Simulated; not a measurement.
Results of r²SCAN (plane waves, PAW) for 1T (CdI2-type) VBr₂.

Run with plane-wave cutoff 560 eV, 12×12×6 k mesh (along the axes of the cell as run), Fermi–Dirac smearing 0.01 eV, ferromagnetic order (one V atom per cell), scalar-relativistic PAW data made under PBE.

The cell is scaled about its equilibrium volume:

Shape and atoms are relaxed at each volume.

```
V (Å³/atom)  P (GPa)  direct gap at Γ (eV)  smallest gap on the k mesh (eV)  c (Å)
-----------  -------  --------------------  -------------------------------  -----
26.019          0.59                 2.858                            2.154  6.219
26.561          0.25                 2.858                            2.163  6.318
27.103          0.00                 2.859                            2.173  6.421
27.645         -0.16                 2.860                            2.183  6.533
28.188         -0.27                 2.862                            2.194  6.649
```

The fundamental gap (2.15 eV at the equilibrium volume, with added k points) lies elsewhere than Γ–Γ.

Note: the ferromagnetic order was assumed, not searched for or taken from measurement (VBr₂ orders antiferromagnetically at low temperature), and the gaps belong to it; the cell comes from a level without a dispersion term, which matters for the spacing of layers, chains or molecules; the relaxation could not lower the start's symmetry, so the cell can be a saddle point above a distorted one; the bulk modulus comes from volumes at which shape and atoms were relaxed; the cell has widely spaced layers and the level no dispersion term, so their spacing and the moduli can rest on weak binding.

Spin–orbit coupling is not included.
